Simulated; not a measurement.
Functionals compared on the (100) surface of rock-salt TaC, Zr on all Ta sites of the second plane (bottom of the slab: a bare face, its two planes held), in the program (plane waves, PAW). The structure was relaxed with PBE; the other rows are single points on it. Cutoff 420 eV (500 eV for r2SCAN).

Model: 12-atom slab, 11.2 Å thick at the start, 12x12x1 mesh, Fermi-Dirac 0.1 eV, dipole correction, 4 atoms held, the rest relaxed; held to the start's symmetry, so lower structures may exist; no spin, no spin-orbit, no U. In PBE it is, or lies within 0.01 eV a 1x1 cell of, the lowest of the 2 structures of its composition computed so far; larger cells were not tried. These notes are the PBE run's.

```csv
functional,work function of the top face (eV),rough cost of the single point
PBE,3.66,–
RPBE,3.49,roughly 24 core-seconds
r2SCAN,3.62,roughly 50 core-seconds
```

The program is a code for electronic structure.
